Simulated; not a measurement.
An H-capped InSb nanowire along [111], 14 atoms a period besides the caps, stretched and compressed along its axis from its relaxed period of 11.548 Å, atoms relaxed at each length.

All values below come from PBE (plane waves to 420 eV, PAW). Mesh 1×1×4. No spin polarisation. Isolated but for its images some 11 Å away. An idealised model, cut from the bulk lattice. Symmetry and one short period hold its shape; lower forms weren't sought. Values not marked SOC lack spin–orbit coupling. Buckling under compression is shut out by symmetry and the short period. Energies are free energies at a Fermi–Dirac width of 0.02 eV, from the unstrained cell.

```json
[
 {"strain (%)": "-1.5", "energy (meV a period)": "?", "axial force (nN)": "?", "PBE gap (eV)": "?"},
 {"strain (%)": "0.0", "energy (meV a period)": "0", "axial force (nN)": "-0.01", "PBE gap (eV)": "2.44"},
 {"strain (%)": "+1.5", "energy (meV a period)": "+6", "axial force (nN)": "+0.12", "PBE gap (eV)": "2.37"},
 {"strain (%)": "+3.0", "energy (meV a period)": "?", "axial force (nN)": "?", "PBE gap (eV)": "?"}
]
```

### Question
Complete the blanks.

### Answer

- -1.5, energy (meV a period): +8
- -1.5, axial force (nN): -0.13
- -1.5, PBE gap (eV): 2.46
- +3.0, energy (meV a period): +26
- +3.0, axial force (nN): +0.25
- +3.0, PBE gap (eV): 2.29
